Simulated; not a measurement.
Start from BeTe in the zinc blende structure (space group F-43m, No. 216).

```
CELL_PARAMETERS angstrom
      0.00000     2.83183     2.83183
      2.83183     0.00000     2.83183
      2.83183     2.83183     0.00000
ATOMIC_POSITIONS crystal
  Te 0.75000 0.75000 0.75000
  Be 0.00000 0.00000 0.00000
```

Cartesian axes are those of the cell as printed.

Calculations: PBE, PAW, 420 eV (no spin-orbit coupling).

Now apply this change: uniaxial strain ε_xx = +1.09 %, all other strain components held at zero; the atoms relax in the strained cell.

Problem. Predict the stress tensor and what it implies for the stiffness.

Solution. Stress of the strained cell less that of the base (GPa, compression positive):
```
  -1.04    0.00    0.00
   0.00   -0.38    0.00
   0.00    0.00   -0.38
```

Then −Δσ_ii/ε with ε = 0.0109 gives relaxed-ion elastic constants: C11 ≈ 95 GPa, C12 ≈ 35 GPa and C13 ≈ 35 GPa.

No phonon test of stability was made.
